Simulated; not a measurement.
```xyz
24
Lattice="2.5183 0.0000 0.0000 -1.2591 2.1809 0.0000 0.0000 0.0000 24.9145" Properties=species:S:1:pos:R:3 pbc="T T T"
C      0.0000     0.0000     0.0021
C      0.0000     0.0000     1.5698
C      0.0000     2.9078     2.0896
C      0.0000     2.9078     3.6347
C      0.0000     1.4539     4.1511
C      0.0000     1.4539     5.6962
C      0.0000     0.0000     6.2160
C      0.0000     0.0000     7.7837
C      0.0000     1.4539     8.3069
C      0.0000     1.4539     9.8746
C      0.0000     0.0000    10.3944
C      0.0000     0.0000    11.9395
C      0.0000     2.9078    12.4559
C      0.0000     2.9078    14.0010
C      0.0000     1.4539    14.5209
C      0.0000     1.4539    16.0886
C      0.0000     2.9078    16.6118
C      0.0000     2.9078    18.1795
C      0.0000     1.4539    18.6993
C      0.0000     1.4539    20.2444
C      0.0000     0.0000    20.7608
C      0.0000     0.0000    22.3059
C      0.0000     2.9078    22.8257
C      0.0000     2.9078    24.3934
```

The numbers are results of PBE (plane waves to 420 eV, PAW), not measurements. Spin–orbit coupling is left out; PBE gaps are too small against experiment. Its k-point mesh 9×9×1, Fermi–Dirac width 0.01 eV.

Which polytype is this, and how does it compare with the cubic form?

C 12R (hcch), stacking ACBABACBCBAC, hexagonality 50 %, space group R-3m (a stacking that need not occur in nature); +10.8 meV/atom against 3C, layer spacing over a = 0.8245 (ideal 0.8165).
